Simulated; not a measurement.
System: cubic perovskite KZnF3. Method: r²SCAN (plane waves, PAW).

Numerical settings: plane-wave cutoff 560 eV, 8×8×8 k mesh, Fermi–Dirac smearing 0.01 eV, scalar-relativistic PAW data made under PBE.

Results at a series of volumes:

```tsv
V (Å³/atom)	E − E_lowest (meV/atom)
12.454	14.15
12.719	6.05
12.984	1.47
13.249	0.00
13.514	1.35
13.779	5.20
14.044	11.30
```

**Question.** What bulk modulus B0 and pressure derivative B′ does a third-order Birch–Murnaghan fit give?

**Answer.** V0 = 13.250 Å³/atom, B0 = 84.6 GPa, B′ = 4.6 (fit to the energies at full precision).

Measured, for comparison: bulk modulus 80 GPa (temperature not stated, no zero-point or thermal correction, (C11+2C12)/3; as tabulated in Vaitheeswaran et al. (2016), arXiv:1609.00541); equilibrium volume per atom 13.34 Å³/atom (room temperature, no zero-point or thermal correction; as tabulated in Dubrovin et al. (2021), arXiv:2110.13026). Computed less measured: bulk modulus +6 %, equilibrium volume per atom -0.7 %. A static lattice is as a rule a little smaller and stiffer than an uncorrected measurement, which can account for part of this in the bulk modulus, equilibrium volume per atom.

Note: the relaxation could not lower the start's symmetry, so the cell can be a saddle point above a distorted one.

The computed numbers hold no vibrational or temperature effects.

It cost very roughly 60 core-seconds of CPU time.
